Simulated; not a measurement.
Amorphous alumina (Al32O48), 80 atoms at 2.95 g/cm³, one PBE-relaxed geometry, zone centre. Methods: PBE, scalar-relativistic without spin-orbit coupling; r2SCAN, scalar-relativistic without spin-orbit coupling; HSE06, scalar-relativistic without spin-orbit coupling. Plane waves to 420 eV (r2SCAN 500 eV); exact exchange is cut at the cell's faces. At PBE the levels at the filled edge of the gap are localised (band-tail or defect states), and the nearest spread-out levels lie 4.2 eV apart at the zone centre. All rungs ran without spin polarisation.

The cell was made by melting and quenching with the CHGNet potential and then relaxed with DFT. O atoms were pushed apart under 1.9 Å during the dynamics, to hinder bonds among them. The hot cell started wider than the set density and was brought back towards it in steps. It is the lowest in DFT energy of 2 quenches. It is a model cell: composition and starting density were chosen by hand, and all elements were melted together. No dispersion term was used. A short ab initio anneal came between quench and relaxation. Its density started from a set value of 3.05 and ended at 2.95 g/cm³. The quench (nominally 83 K/ps over its main leg) was far faster than any real one, so the model tends to hold more defects than a real film. One small periodic cell is one sample of the glass; other quenches scatter about these values. Volume and shape were free in the relaxation.

The relaxation ran on the zone centre alone. At PBE the level gap is 3.68 eV on a 2×2×2 Γ-centred mesh, and the spacing at the zone centre alone 3.68 eV.

Task: What zone-centre spacing does r2SCAN give, roughly?

Result: 4.31 eV (+0.64 eV against PBE).

Task: What zone-centre spacing does HSE06 give, roughly?

Result: 5.38 eV (+1.71 eV against PBE).

The highest filled and the lowest empty state spread over these numbers of atoms (participation numbers): PBE: 5.9 and 72.3; r2SCAN: 5.9 and 71.3; HSE06: 5.5 and 71.7.
